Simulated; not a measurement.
Base system: TaC in the rock salt structure (space group Fm-3m, No. 225; a = 4.4759 Å; relaxed with 0.1 eV smearing). Axes: x, y, z lie along the cube axes.

(Cell as relaxed with PBE.)

Levels (PAW): PBE (420 eV, no SOC); r2SCAN (500 eV, without spin-orbit coupling).

Each level relaxes its own structure.

```csv
base,PBE,r2SCAN
volume per atom,11.21 Å³,11.11 Å³
lattice parameter a,4.476 Å,4.462 Å
band gap,zero,zero
```

Now apply this change: compressive biaxial strain of 3.41 % in the plane normal to [001], as in epitaxy on a mismatched substrate; the out-of-plane cell vector and the atoms relax.

```csv
quantity,PBE,r2SCAN
"pressure (mean of the normal stresses, compression positive)",22.6 GPa,23.4 GPa
volume per atom,10.59 Å³,10.50 Å³
energy relative to the base (free energy F),+74 meV/atom,+76 meV/atom
```

PBE's pressure lies 0.8 GPa below r2SCAN's; PBE's volume per atom lies 0.09 Å³ above r2SCAN's (0.9 %); PBE's energy relative to the base lies 2.1 meV/atom below r2SCAN's. Neither level is exact; r2SCAN is the comparison here, not a measurement.

Stability against distortions was not tested. All final runs are without spin polarisation. An odd electron count without spin: TaC.
